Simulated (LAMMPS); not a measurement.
Molecular dynamics of Si (diamond structure), a cell 114 Å long along the (001) normal (4200 atoms) with 66 % of it melted and the whole then held at 1180 K and zero normal pressure.

Computed with classical MD, pair style edip, file Si.edip (LAMMPS).

Task: Predict the interface speed (growth positive), the direction.

Result: interface speed (growth positive): 1.70 ± 0.07 m/s; direction: the crystal grows.
